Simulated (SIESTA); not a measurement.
Worked example: self-consistent single point of CsCaH3 (P4mm, 5 atoms in the cell) in SIESTA.

Method of the run: SIESTA 5.4.2 with LDA PW92, numerical atomic orbitals DZP, PseudoDojo LDA standard norm-conserving potentials (rewritten from UPF to PSML).

The change in words: lattice scaled by 0.98; PAO.EnergyShift: 0.01 Ry → 0.05 Ry. Reference geometry:
```
CELL_PARAMETERS angstrom
      4.59808     0.00000     0.00000
      0.00000     4.59808     0.00000
      0.00000     0.00000     4.59808
ATOMIC_POSITIONS crystal
  Cs 0.00000 0.00000 0.01087
  Ca 0.50000 0.50000 0.50000
  H  0.50000 0.00000 0.50000
  H  0.00000 0.50000 0.50000
  H  0.50000 0.50000 0.00000
```

Reference input (self-consistent single point, DFT, LDA PW92, numerical atomic orbitals DZP, PseudoDojo LDA standard norm-conserving potentials (rewritten from UPF to PSML)): XC.functional = LDA; XC.authors = PW92; potentials = PseudoDojo LDA standard; PAO.BasisSize = DZP; PAO.EnergyShift = 0.01 Ry; MeshCutoff = 300 Ry; kgrid.MonkhorstPack = 6 6 6; OccupationFunction = FD; ElectronicTemperature = 10 K; MaxSCFIterations = 150; SCF.Mixer.Method = Pulay; SCF.Mixer.Weight = 0.2. This run's input differs from it in these lines:

```diff
@@ -13,5 +13,5 @@
 %block LatticeVectors
-     4.598084000    0.000000000    0.000000000
-     0.000000000    4.598084000    0.000000000
-     0.000000000    0.000000000    4.598084000
+     4.506122000    0.000000000    0.000000000
+     0.000000000    4.506122000    0.000000000
+     0.000000000    0.000000000    4.506122000
 %endblock LatticeVectors
@@ -19,7 +19,7 @@
 %block AtomicCoordinatesAndAtomicSpecies
-     0.000000000    0.000000000    0.049999565  1
-     2.299042000    2.299042000    2.299042000  2
-     2.299042000    0.000000000    2.299042000  3
-     0.000000000    2.299042000    2.299042000  3
-     2.299042000    2.299042000    0.000000000  3
+     0.000000000    0.000000000    0.048999571  1
+     2.253061000    2.253061000    2.253061000  2
+     2.253061000    0.000000000    2.253061000  3
+     0.000000000    2.253061000    2.253061000  3
+     2.253061000    2.253061000    0.000000000  3
 %endblock AtomicCoordinatesAndAtomicSpecies
@@ -29,3 +29,3 @@
 PAO.BasisSize                DZP
-PAO.EnergyShift              0.01 Ry
+PAO.EnergyShift              0.05 Ry
 MeshCutoff                   300 Ry
```

The program printed (abridged):

```
        iscf     Eharris(eV)        E_KS(eV)     FreeEng(eV)     dDmax    Ef(eV) dHmax(eV)
   scf:    1    -1734.266805    -1728.552564    -1728.552564  1.712504 -4.548092  5.876940
   scf:    2    -1731.225366    -1729.943945    -1729.943945  0.108267 -5.494124  3.852798
   scf:    3    -1731.709988    -1731.007045    -1731.007045  0.189427 -3.015712  0.801124
   scf:    4    -1731.012433    -1731.011198    -1731.011198  0.018546 -3.490932  0.207814
   scf:    5    -1731.015894    -1731.014079    -1731.014079  0.007615 -3.501138  0.003524
   scf:    6    -1731.014083    -1731.014081    -1731.014081  0.001187 -3.493915  0.010692
   scf:    7    -1731.014083    -1731.014083    -1731.014083  0.000316 -3.502471  0.004131
   scf:    8    -1731.014084    -1731.014083    -1731.014083  0.000162 -3.500639  0.000730
   scf:    9    -1731.014083    -1731.014083    -1731.014083  0.000037 -3.500120  0.000068
SCF Convergence by DM+H criterion
max |DM_out - DM_in|         :     0.0000373302
max |H_out - H_in|      (eV) :     0.0000682665
SCF cycle converged after 9 iterations

Using DM_out to compute the final energy and forces

siesta: E_KS(eV) =            -1731.0141

siesta: E_KS - E_eggbox =     -1731.0141

siesta: Atomic forces (eV/Ang):
     1   -0.000000   -0.000000   -0.068009
     2    0.000000    0.000000    0.067960
     3   -0.000000   -0.000000   -0.004892
     4   -0.000000   -0.000000   -0.004892
     5   -0.000000   -0.000000    0.009884
   Tot   -0.000000   -0.000000    0.000050
   Max    0.068009
   Res    0.025019    sqrt( Sum f_i^2 / 3N )
   Max    0.068009    constrained

Stress tensor Voigt[x,y,z,yz,xz,xy] (kbar):        2.50        2.50        2.29       -0.00       -0.00       -0.00
   [... lines left out ...]
siesta: FreeEng =     -1731.014083
   [... lines left out ...]
siesta:     0.001558   -0.000000   -0.000000
siesta:    -0.000000    0.001558   -0.000000
siesta:    -0.000000   -0.000000    0.001429

siesta: Cell volume =         91.497418 Ang**3

siesta: Pressure (static):
siesta:                Solid            Molecule  Units
siesta:          -0.00001650         -0.00002157  Ry/Bohr**3
siesta:          -0.00151495         -0.00198007  eV/Ang**3
siesta:          -2.42721280         -3.17241706  kBar
```

The run converged in 9 iterations. Against the reference run the free energy goes up by 1.10 eV/atom, the pressure goes from 0.20 to -0.24 GPa, the largest force goes from 0.102 to 0.068 eV/Å and the gap on the mesh goes from 4.100 to 3.452 eV. Two changes act together here, so these differences aren't the effect of compression alone. Compression by itself would raise the pressure; its fall, and nearly all of the rise in energy, come from the larger PAO.EnergyShift, which makes the orbitals shorter and the basis poorer.

The starting cell comes from a database of computed structures (which also holds hypothetical and non-ambient phases and stackings), without a prior relaxation at this level. Its lattice was rescaled by up to half a per cent. One atom was moved a little off its site on purpose. For this run, on top of that: lattice scaled by 0.98. Values carry the incompleteness of an atom-centred basis. The basis of the alkali or alkaline-earth atoms may lack their empty d shell, which can raise the gap.
